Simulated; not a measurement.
For HfNi (Cmcm, No. 63; cell taken from a computed entry), LDA (PAW) gives:

- bulk modulus: 176 GPa
- cohesive energy: 7.34 eV/atom

Problem. What does r²SCAN (plane waves, PAW) give for the same quantities?

Solution. 
- bulk modulus: 162 GPa (decreases by 8.0 %)
- cohesive energy: 6.00 eV/atom (drops by 1.34 eV/atom)

Changes are worked out from the printed values.

Unless a cell is named, each level is at its own relaxed cell (LDA 15.23, r²SCAN 15.99 Å³/atom).

Levels without +SOC leave out spin–orbit coupling, which shifts energies and cells of such heavy elements.

The crystal itself was run without spin with LDA, r²SCAN; a magnetic state was not tried in these runs.

Caveats: the bulk modulus is −V dP/dV from two relaxed cells at ±2 % in volume (LDA, r²SCAN); the relaxation could not lower the start's symmetry, so the cell can be a saddle point above a distorted one (LDA, r²SCAN). The program's density-functional and Hartree–Fock values are scalar-relativistic unless marked +SOC, with PAW data made under PBE.
